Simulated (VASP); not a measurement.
# AlN: band gap against strain

AlN (wurtzite, P6_3mc, 10.458 Å³/atom and stress up to 0.12 GPa in the relaxed cell, c along z) under a strain ε along c (axis z), the other axes held. PBEsol in VASP (plane waves, PAW), 600 eV, 12×12×6 Γ-centred mesh, Gaussian smearing 0.05 eV; ions are relaxed, or left where forces stay under 0.02 eV/Å, within the symmetry of each cell. Gaps are the smallest on the run's k-mesh, which can miss an edge that lies off it, without spin-orbit coupling; in all rows the valence edge lies at Γ and the conduction edge at Γ.

Here s stands for strain and Eg for gap.

| strain (%) | gap (eV) |
|---|---|
| 0.00 | 4.115 |
| 0.50 | 4.098 |
| 1.00 | 4.079 |
| 1.50 | 4.059 |
| 3.00 | ? |

Problem. Fit Eg against s with a straight line, and predict the withheld value at s = 3.00.

Solution. Means: s 0.75000, Eg 4.0878. About the means, the sum of products is -0.046750 and the sum of squares of s is 1.2500; the slope is their ratio. Least squares gives Eg = 4.1158 - 0.03740·s. Residuals (row less fit): -0.0008, 0.0009, 0.0006, -0.0007; standard error 0.0011 (degrees of freedom: 2). Over these rows the gap moves by -3.74 ± 0.10 eV per unit strain. At the withheld row, Eg = 4.1158 - 0.03740 × 3.0 = 4.0036 eV. The calculation gives 3.955 eV, 0.0486 eV below the prediction (30.4 % of the range of Eg over all five rows, the withheld one included). The row lies outside the fitted rows, so this is an extrapolation. From the scatter of the fitted rows alone, a prediction at this place has a standard error of 0.0025 eV, so the miss is 19.4 times that.

A polynomial of degree 2 through the 6 other runs of the series gives 3.990 there. Rows are the converged runs of the series near zero and its far end, less any whose ions stayed unrelaxed beside relaxed ones; series whose fitted rows scatter by over a few per cent of the range, as at a crossing or softening among them, aren't shown in this form. Most that stay on the fit to the last digits aren't either.
